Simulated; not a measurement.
NH3 on the (0001) surface of 4H silicon carbide (H on every top atom; a constructed slab, bottom: 1 H on 1 bottom sites), one in a cell of 33 Å², energies for each. Energies are against NH3(g), without zero-point or thermal terms; each row is named by its start.

Host crystal: 4H silicon carbide, with a band gap (PBE, scalar-relativistic without spin-orbit coupling).

All values below come from PBE with D3(BJ) dispersion (plane waves to 420 eV, PAW).

Question: Which site binds most strongly?
A) hollow H-H-H over C at depth 2.1 Å
B) top H
C) bridge H-H (span 3.1 Å)
D) hollow H-H-H over C at depth 7.2 Å

Answer: C, bridge H-H (span 3.1 Å). Adsorption energies: bridge H-H (span 3.1 Å) -0.14 eV; hollow H-H-H over C at depth 2.1 Å -0.07 eV; hollow H-H-H over C at depth 7.2 Å -0.07 eV; top H -0.05 eV. The top and both hollow starts relaxed with threefold symmetry kept, which holds NH3 upright over the site, so they need not be true minima. Only the bridge start had no symmetry and was free to tilt and slide, so its lead reflects that freedom as well as the site.
